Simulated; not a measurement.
Subject: the reaction energy. Reaction: 3 ZnO (wurtzite) + 2 C3H9Al (gas) → Al2O3 (corundum) + 3 C2H6Zn (gas). A negative value means that the right-hand side lies lower.

Al2O3 (corundum, R-3c), 10 atoms in the cell, k-point mesh 8×8×8 on the run's own vectors.
```xyz
10
Lattice="-2.4043 4.1643 0.0000 -4.8086 0.0000 0.0000 -2.4043 1.3881 4.3750" Properties=species:S:1:pos:R:3 pbc="T T T"
Al    -2.4043     1.3881     2.4341
Al    -7.2128     4.1643     1.9409
Al    -4.8086     2.7762     4.1283
Al    -4.8086     2.7762     0.2466
O     -3.8765     1.3881     1.0937
O     -5.7406     4.1643     3.2812
O     -6.4767     2.6631     1.0937
O     -3.1404     2.8894     3.2812
O     -4.0725     4.2775     1.0937
O     -5.5447     1.2750     3.2812
```

ZnO (wurtzite, P6₃mc), 4 atoms in the cell, k-point mesh 12×12×8 on the run's own vectors.
```
CELL_PARAMETERS angstrom
      3.27936     0.00000     0.00000
     -1.63968     2.84001     0.00000
      0.00000     0.00000     5.29357
ATOMIC_POSITIONS crystal
  Zn 0.66667 0.33333 0.50061
  Zn 0.33333 0.66667 0.00061
  O  0.66667 0.33333 0.87970
  O  0.33333 0.66667 0.37970
```

An isolated C2H6Zn molecule (singlet) in a box of 16 × 13 × 14 Å.
```xyz
9

C      1.9287    -0.0857     0.0377
Zn     0.0001     0.0008    -0.0013
C     -1.9287     0.0859    -0.0380
H      2.3167    -0.6616    -0.8145
H      2.3713     0.9195    -0.0069
H      2.2842    -0.5686     0.9592
H     -2.3617    -0.3688     0.8644
H     -2.3322    -0.4483    -0.9100
H     -2.2783     1.1268    -0.0905
```

An isolated C3H9Al molecule (singlet) in a box of 16 × 16 × 14 Å.
```xyz
13

C     -0.5572     1.8552     0.2000
Al    -0.0030    -0.0230    -0.0025
C      1.9179    -0.4507    -0.0445
C     -1.3658    -1.4338    -0.1587
H     -0.1557     2.4780    -0.6155
H     -0.1603     2.2882     1.1323
H     -1.6480     1.9886     0.2116
H      2.4241     0.0749    -0.8702
H      2.1218    -1.5243    -0.1610
H      2.4198    -0.1155     0.8773
H     -0.9434    -2.4424    -0.2673
H     -2.0232    -1.2529    -1.0245
H     -2.0270    -1.4425     0.7229
```

All numbers come from an electronic-structure code, plane waves with PAW, the program's default PAW set, cutoff 420 eV, 500 eV for r2SCAN. The structures are at rest with PBE; other levels are single points on them. HSE06 runs on coarser k-point meshes, mended by the PBE difference between the two meshes. Neutral cells; Fermi-Dirac smearing of at most 0.05 eV in the solids, energies taken to zero width. The lattices are those relaxed with PBE, so at other levels the solids can be strained, which adds to the spread. A dispersion term (D3(BJ), or D4 for r2SCAN) was computed beside these levels and is taken off wherever the name lacks it. No zero-point or thermal terms. Cells are local rest points, mostly with their start's symmetry.

Problem. Predict the value from HSE06.

Solution. -4.43 eV, for 3 ZnO (wurtzite) + 2 C3H9Al (gas) → Al2O3 (corundum) + 3 C2H6Zn (gas).

Problem. List the value at the remaining levels and say how far they part.

Solution. 
| Level | value (eV) | less HSE06 |
|---|---|---|
| r2SCAN | -4.27 | 0.16 |

The levels span 0.16 eV, from HSE06 (-4.43) to r2SCAN (-4.27).
